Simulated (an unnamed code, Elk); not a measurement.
An unnamed-code input for a self-consistent single point of Y₂GaNi₂ (Immm, 5 atoms in the cell) (DFT, PBEsol, plane waves, PAW files made with PBE):

Unnamed-code input:
```yaml
# Y2GaNi2
crystal:
  lattice:
    - [-2.085585, 2.665440, 4.124350]
    - [2.085585, -2.665440, 4.124350]
    - [2.085585, 2.665440, -4.124350]
  atoms:
    - { symbol: Y, position_ang: [0.000000, 2.665440, 1.667310] }
    - { symbol: Y, position_ang: [2.085585, 0.000000, 2.457040] }
    - { symbol: Ga, position_ang: [0.000000, 0.000000, 0.000000] }
    - { symbol: Ni, position_ang: [2.085585, 1.426490, -0.000000] }
    - { symbol: Ni, position_ang: [0.000000, 1.238950, 4.124350] }
kpoints:
  mp_grid: { grid: [6, 6, 6] }
hamiltonian:
  xc: pbesol
  pseudopotentials: { paw: { folder: ./paw }, kind: paw }
scf:
  occupations: { method: fermi_dirac, width: 0.0073 Ry }
output:
  forces: true
  eigenvalues: true
  stress: true
```

### Question
Translate this input to Elk.

### Answer
This is the input that was run; spellings and numerical settings could be chosen otherwise. It leaves out the stress, which the unnamed-code input asks for.

```
tasks
  0

xctype
  22

tforce
  .true.

rgkmax
  8.0

gmaxvr
  18.0

lmaxapw
  10

lmaxo
  8

nxlo
  2

lorbcnd
  .true.

lradstp
  2

nrmtscf
  2.0

rmtscf
  0.91

lmaxi
  4

stype
  3

swidth
  0.00367493

avec
   -3.9411844596    5.0369516016    7.7938919421
    3.9411844596   -5.0369516016    7.7938919421
    3.9411844596    5.0369516016   -7.7938919421

sppath
  './'

atoms
  3   : nspecies
  'Y.in'   : spfname
  2   : natoms; atposl, bfcmt below
  0.7021300000  0.2021300000  0.5000000000    0.0 0.0 0.0
  0.2978700000  0.7978700000  0.5000000000    0.0 0.0 0.0
  'Ga.in'   : spfname
  1   : natoms; atposl, bfcmt below
  0.0000000000  0.0000000000  0.0000000000    0.0 0.0 0.0
  'Ni.in'   : spfname
  2   : natoms; atposl, bfcmt below
  0.2675900000  0.5000000000  0.7675900000    0.0 0.0 0.0
  0.7324100000  0.5000000000  0.2324100000    0.0 0.0 0.0

ngridk
  6 6 6
```

Basis, cutoffs, solver keys and any potentials are the target program's own. This input uses DFT, PBEsol, all-electron FP-LAPW, Elk's shipped species files, APW+lo basis with extra local orbitals. The width in Ry is rounded to four decimals.

The starting cell comes from a database of computed structures (which also holds hypothetical and non-ambient phases and stackings), without a prior relaxation at this level.
